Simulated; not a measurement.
Response to strain in CuAu

Base system: CuAu (space group P4/mmm, No. 123; a = 2.869 Å, c = 3.645 Å; relaxed with 0.1 eV smearing). Axes: x, y, z lie along a, b, c of the conventional cell.

Strains are applied to the cell and any free atomic positions relax.

Method: PBE (PAW; 420 eV plane waves; scalar-relativistic without spin-orbit coupling).

Notes on the quantities. energy relative to the base: free energy F.

```json
[
 {"uniaxial strain ε_xx (%)": "0", "energy relative to the base (meV/atom)": "0.0"},
 {"uniaxial strain ε_xx (%)": "0.5", "energy relative to the base (meV/atom)": "?"},
 {"uniaxial strain ε_xx (%)": "1", "energy relative to the base (meV/atom)": "0.7"},
 {"uniaxial strain ε_xx (%)": "1.5", "energy relative to the base (meV/atom)": "1.6"},
 {"uniaxial strain ε_xx (%)": "2", "energy relative to the base (meV/atom)": "2.9"},
 {"uniaxial strain ε_xx (%)": "2.5", "energy relative to the base (meV/atom)": "4.4"},
 {"uniaxial strain ε_xx (%)": "3", "energy relative to the base (meV/atom)": "6.2"}
]
```

Task: Fit ΔE = Aε² + Bε³ (ε in %) to the rows shown and predict the withheld row.

Result: Least squares on the printed values gives A = 0.763 and B = -0.024 meV/atom (largest residual 0.0 meV/atom); this predicts 0.2 meV/atom, and the run gives 0.2 meV/atom, in agreement.

Whether these cells are dynamically stable was not tested. The final runs are not spin-polarised.
